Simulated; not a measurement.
## TiO2: response to strain

Base system: TiO2 in the anatase structure (space group I4_1/amd, No. 141; a = 3.7988 Å, c = 9.7007 Å). Axes: x, y, z lie along a, b, c of the conventional cell.

Strains are applied to the cell and any free atomic positions relax.

The values are results of DFT with PBE, PAW potentials and a 420 eV plane-wave cutoff, spin-orbit coupling left out, not measurements.

Candidates:
(a) tensor shear ε_xz = +1.67 %
(b) tensor shear ε_xz = +1.33 %
(c) tensor shear ε_xz = +0.33 %
(d) tensor shear ε_xz = +2.00 %

Notes on the quantities. energy relative to the base: free energy F.

Q: Order them by energy relative to the base, highest first.

A: (d) tensor shear ε_xz = +2.00 % (+2.8 meV/atom), (a) tensor shear ε_xz = +1.67 % (+2.0 meV/atom), (b) tensor shear ε_xz = +1.33 % (+1.2 meV/atom), (c) tensor shear ε_xz = +0.33 % (+0.1 meV/atom)

No phonon test of stability was made. All final runs are without spin polarisation.
